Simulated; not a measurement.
Start of a relaxation of (BeTe)2/(CdS)16 zinc blende (110) superlattice on CdS (CdS held in this type, which need not be the stable form):

```yaml
crystal:
  lattice:
    - [4.19022, 0.00000, 0.00000]
    - [0.00000, 5.92528, 0.00000]
    - [0.00000, 0.00000, 37.37617]
  atoms:
    - { symbol: Be, position: [0.00000, 0.00000, 0.00000] }
    - { symbol: Te, position: [0.50000, 0.25000, 0.00000] }
    - { symbol: Be, position: [0.50000, 0.50000, 0.05156] }
    - { symbol: Te, position: [0.00000, 0.75000, 0.05156] }
    - { symbol: Cd, position: [0.00000, 0.00000, 0.10537] }
    - { symbol: S, position: [0.50000, 0.25000, 0.10537] }
    - { symbol: Cd, position: [0.50000, 0.50000, 0.16143] }
    - { symbol: S, position: [0.00000, 0.75000, 0.16143] }
    - { symbol: Cd, position: [0.00000, 0.00000, 0.21748] }
    - { symbol: S, position: [0.50000, 0.25000, 0.21748] }
    - { symbol: Cd, position: [0.50000, 0.50000, 0.27354] }
    - { symbol: S, position: [0.00000, 0.75000, 0.27354] }
    - { symbol: Cd, position: [0.00000, 0.00000, 0.32959] }
    - { symbol: S, position: [0.50000, 0.25000, 0.32959] }
    - { symbol: Cd, position: [0.50000, 0.50000, 0.38564] }
    - { symbol: S, position: [0.00000, 0.75000, 0.38564] }
    - { symbol: Cd, position: [0.00000, 0.00000, 0.44170] }
    - { symbol: S, position: [0.50000, 0.25000, 0.44170] }
    - { symbol: Cd, position: [0.50000, 0.50000, 0.49775] }
    - { symbol: S, position: [0.00000, 0.75000, 0.49775] }
    - { symbol: Cd, position: [0.00000, 0.00000, 0.55381] }
    - { symbol: S, position: [0.50000, 0.25000, 0.55381] }
    - { symbol: Cd, position: [0.50000, 0.50000, 0.60986] }
    - { symbol: S, position: [0.00000, 0.75000, 0.60986] }
    - { symbol: Cd, position: [0.00000, 0.00000, 0.66592] }
    - { symbol: S, position: [0.50000, 0.25000, 0.66592] }
    - { symbol: Cd, position: [0.50000, 0.50000, 0.72197] }
    - { symbol: S, position: [0.00000, 0.75000, 0.72197] }
    - { symbol: Cd, position: [0.00000, 0.00000, 0.77803] }
    - { symbol: S, position: [0.50000, 0.25000, 0.77803] }
    - { symbol: Cd, position: [0.50000, 0.50000, 0.83408] }
    - { symbol: S, position: [0.00000, 0.75000, 0.83408] }
    - { symbol: Cd, position: [0.00000, 0.00000, 0.89014] }
    - { symbol: S, position: [0.50000, 0.25000, 0.89014] }
    - { symbol: Cd, position: [0.50000, 0.50000, 0.94619] }
    - { symbol: S, position: [0.00000, 0.75000, 0.94619] }
```

Calculation: PBE (plane waves to 420 eV, PAW). Spin–orbit coupling is left out. Its k-point mesh 6×4×1, Fermi–Dirac width 0.01 eV.

Held fixed: cell quantities a, b, angles; free forces relaxed under 0.02 eV/Å.

Q: What does it relax into, and how much energy is released?

A: The energy falls by 1.603 eV, and the end has space group Pmn2_1, which the start had and the run cannot lower.

```yaml
crystal:
  lattice:
    - [4.19022, 0.00000, 0.00000]
    - [0.00000, 5.92528, 0.00000]
    - [0.00000, 0.00000, 37.30798]
  atoms:
    - { symbol: Be, position: [0.00000, 0.93288, 0.99635] }
    - { symbol: Te, position: [0.50000, 0.16935, 0.00308] }
    - { symbol: Be, position: [0.50000, 0.43288, 0.05522] }
    - { symbol: Te, position: [0.00000, 0.66935, 0.04848] }
    - { symbol: Cd, position: [0.00000, 0.99799, 0.10359] }
    - { symbol: S, position: [0.50000, 0.25732, 0.10335] }
    - { symbol: Cd, position: [0.50000, 0.51153, 0.15994] }
    - { symbol: S, position: [0.00000, 0.76071, 0.16139] }
    - { symbol: Cd, position: [0.00000, 0.01139, 0.21732] }
    - { symbol: S, position: [0.50000, 0.26145, 0.21633] }
    - { symbol: Cd, position: [0.50000, 0.51001, 0.27274] }
    - { symbol: S, position: [0.00000, 0.76009, 0.27320] }
    - { symbol: Cd, position: [0.00000, 0.01009, 0.32933] }
    - { symbol: S, position: [0.50000, 0.26023, 0.32901] }
    - { symbol: Cd, position: [0.50000, 0.50952, 0.38526] }
    - { symbol: S, position: [0.00000, 0.75965, 0.38540] }
    - { symbol: Cd, position: [0.00000, 0.00946, 0.44157] }
    - { symbol: S, position: [0.50000, 0.25961, 0.44146] }
    - { symbol: Cd, position: [0.50000, 0.50929, 0.49766] }
    - { symbol: S, position: [0.00000, 0.75943, 0.49772] }
    - { symbol: Cd, position: [0.00000, 0.00929, 0.55390] }
    - { symbol: S, position: [0.50000, 0.25943, 0.55384] }
    - { symbol: Cd, position: [0.50000, 0.50946, 0.60999] }
    - { symbol: S, position: [0.00000, 0.75961, 0.61010] }
    - { symbol: Cd, position: [0.00000, 0.00952, 0.66630] }
    - { symbol: S, position: [0.50000, 0.25965, 0.66616] }
    - { symbol: Cd, position: [0.50000, 0.51009, 0.72224] }
    - { symbol: S, position: [0.00000, 0.76023, 0.72255] }
    - { symbol: Cd, position: [0.00000, 0.01001, 0.77883] }
    - { symbol: S, position: [0.50000, 0.26009, 0.77836] }
    - { symbol: Cd, position: [0.50000, 0.51139, 0.83424] }
    - { symbol: S, position: [0.00000, 0.76145, 0.83523] }
    - { symbol: Cd, position: [0.00000, 0.01153, 0.89163] }
    - { symbol: S, position: [0.50000, 0.26071, 0.89018] }
    - { symbol: Cd, position: [0.50000, 0.49799, 0.94798] }
    - { symbol: S, position: [0.00000, 0.75732, 0.94821] }
```
